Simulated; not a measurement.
Step 7 of the relaxation of H interstitial started at a bond centre in 3C silicon carbide, charge +1: positions (Å) and forces (eV/Å). Computed with PBE, PAW (plane waves to 420 eV). 2×2×2 shifted k-points, no spin polarisation. The relaxation began from host sites, with small random moves. Other starts of this defect can end lower.

```
65
Lattice="8.7600 0.0000 0.0000 0.0000 0.0000 -8.7600 0.0000 8.7600 0.0000" Properties=species:S:1:pos:R:3:forces:R:3 pbc="T T T"
Si    -0.1891     0.2699     0.2005    0.2150   -0.3410   -0.2414
Si     0.0138     2.2241    -2.1950   -0.0511   -0.0272   -0.0392
Si     2.2040     2.2221    -0.0086   -0.0072    0.0520    0.0775
Si     2.1973     0.0185    -2.1888    0.1388    0.3290   -0.2807
C      1.1034     3.3050    -1.0969    0.0313    0.0019   -0.0151
C      1.0917     1.1064    -3.2771    0.0425   -0.0714    0.1021
C      3.2839     1.1073    -1.0864   -0.0789   -0.1132   -0.0306
C      3.2987     3.2850    -3.2929    0.0146    0.0029    0.0160
Si     0.0068     4.3974    -0.0037    0.0301   -0.0479    0.0521
Si     0.0165     6.5071    -2.2710   -0.2296   -0.1122   -0.1682
Si     2.2673     6.5136    -0.0055    0.0778   -0.1194    0.2052
Si     2.2130     4.3775    -2.2050   -0.0665   -0.0292    0.0357
C      1.2044     7.5118    -1.2028   -0.4479    0.2283    0.4834
C      1.1181     5.4454    -3.3288    0.0714    0.0814    0.0489
C      3.3294     5.4506    -1.1093   -0.0286    0.0832   -0.0579
C      3.2863     7.6737    -3.2803   -0.0819   -0.0391    0.1147
Si     0.0063     0.0105    -4.3779   -0.0180    0.0883   -0.0367
Si    -0.0057     2.2350    -6.5403   -0.0181    0.0657    0.0938
Si     2.1974     2.1952    -4.3770    0.0000   -0.0016   -0.0700
Si     2.2012    -0.0016    -6.5657   -0.0018    0.0596    0.0537
C      1.1073     3.2956    -5.4763    0.0591   -0.0118    0.0301
C      1.1106     1.1437    -7.6376    0.0797   -0.0727   -0.0981
C      3.2876     1.1010    -5.4764   -0.0027   -0.0240    0.0283
C      3.2940     3.3019    -7.6654    0.0097    0.0176    0.0010
Si     0.0079     4.3792    -4.3988   -0.0734   -0.0020   -0.0375
Si     0.0174     6.5920    -6.5621   -0.0120   -0.1025   -0.0064
Si     2.2060     6.5772    -4.3896   -0.0307   -0.0461   -0.0356
Si     2.2021     4.3952    -6.5675   -0.0526   -0.0357   -0.0575
C      1.1040     7.6795    -5.4730    0.0127    0.0169    0.0078
C      1.1017     5.4917    -7.6703    0.0675    0.0712   -0.0284
C      3.2989     5.4863    -5.4814    0.0047    0.0316    0.0366
C      3.2909     7.6728    -7.6730   -0.0339   -0.0323   -0.0448
Si     4.3833     0.0102    -0.0009    0.0726    0.0891    0.0587
Si     4.3842     2.1959    -2.1912    0.0580    0.0086   -0.0301
Si     6.5456     2.2367     0.0127   -0.0749    0.0216    0.0279
Si     6.5692    -0.0017    -2.1927    0.0456    0.0669   -0.0054
C      5.4809     3.2969    -1.1007   -0.0196    0.0031   -0.0563
C      5.4835     1.1010    -3.2816   -0.0390   -0.0265    0.0333
C      7.6450     1.1440    -1.1009    0.0729   -0.0723   -0.0654
C      7.6713     3.3014    -3.2881   -0.0128    0.0142    0.0248
Si     4.4043     4.3834    -0.0023   -0.0023   -0.0272    0.0890
Si     4.3941     6.5774    -2.1978    0.0371   -0.0484    0.0051
Si     6.5730     6.5906    -0.0139   -0.0633   -0.0711    0.0638
Si     6.5728     4.3950    -2.1957    0.0448   -0.0332   -0.0004
C      5.4797     7.6787    -1.0966   -0.0186    0.0121   -0.0161
C      5.4861     5.4869    -3.2925   -0.0403    0.0187    0.0229
C      7.6791     5.4918    -1.1009    0.0190    0.0722   -0.0489
C      7.6794     7.6730    -3.2846    0.0372   -0.0504    0.0416
Si     4.3808     0.0076    -4.3736   -0.0015    0.1090   -0.0287
Si     4.3781     2.2078    -6.5617    0.0338   -0.0166   -0.0460
Si     6.5694     2.2058    -4.3705    0.0269    0.0238   -0.0739
Si     6.5433     0.0308    -6.5374   -0.0736    0.0458    0.0628
C      5.4831     3.2982    -5.4764   -0.0203    0.0029    0.0403
C      5.4734     1.1146    -7.6609   -0.0407   -0.0344   -0.0286
C      7.6677     1.1148    -5.4679    0.0170   -0.0511    0.0348
C      7.6691     3.3051    -7.6619    0.0054    0.0320   -0.0391
Si     4.3896     4.3899    -4.3836    0.0217   -0.0102   -0.0206
Si     4.3892     6.5812    -6.5713    0.0597   -0.0295   -0.0103
Si     6.5764     6.5811    -4.3823    0.0222   -0.0324   -0.0613
Si     6.5729     4.4007    -6.5671    0.0301   -0.0072   -0.0069
C      5.4731     7.6769    -5.4671   -0.0172   -0.0565    0.0203
C      5.4910     5.4936    -7.6706   -0.0126    0.0302   -0.0107
C      7.6764     5.4926    -5.4833   -0.0182    0.0314    0.0309
C      7.6502     7.7009    -7.6427    0.0670   -0.0182   -0.0741
H      0.3652    -1.2112    -0.4538    0.1637    0.1041   -0.0718
```

The cell's energy here lies 0.13 eV above the relaxed end, reached after 12 steps.
